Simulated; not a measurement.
# A computed series for SiO2: pressure series

The reference is SiO₂ (space group P3_221, No. 154; a = 5.020 Å, c = 5.509 Å).

Cell and atoms are relaxed at each pressure. The reference is α-quartz; at −2 GPa it relaxes into the β-quartz structure (P6_222, No. 180), and at the other pressures it stays P3_221.

Method: PBE/PAW, scalar-relativistic without spin-orbit coupling, earlier PAW set.

Notes on the quantities. band gap: an upper bound: an edge found on the path is not a true extremum; the base alone.

| change | shortest interatomic distance | band gap |
|---|---|---|
| base | 1.626 Å | 5.68 eV |
| pressure −2 GPa | ? | 5.47 eV |
| pressure −1 GPa | 1.627 Å | 5.58 eV |
| pressure 0.9 GPa | 1.625 Å | 5.75 eV |
| pressure 2.1 GPa | ? | 5.83 eV |
| pressure 4.5 GPa | ? | 5.98 eV |
| pressure 9 GPa | ? | 6.21 eV |

Some entries are withheld; estimate them.


- pressure −2 GPa, shortest interatomic distance: 1.629 Å
- pressure 2.1 GPa, shortest interatomic distance: 1.623 Å
- pressure 4.5 GPa, shortest interatomic distance: 1.621 Å
- pressure 9 GPa, shortest interatomic distance: 1.616 Å

Load acts through the strain it causes; cell and atoms are relaxed under it. Whether these cells are dynamically stable was not tested. No other phases were tried under pressure.
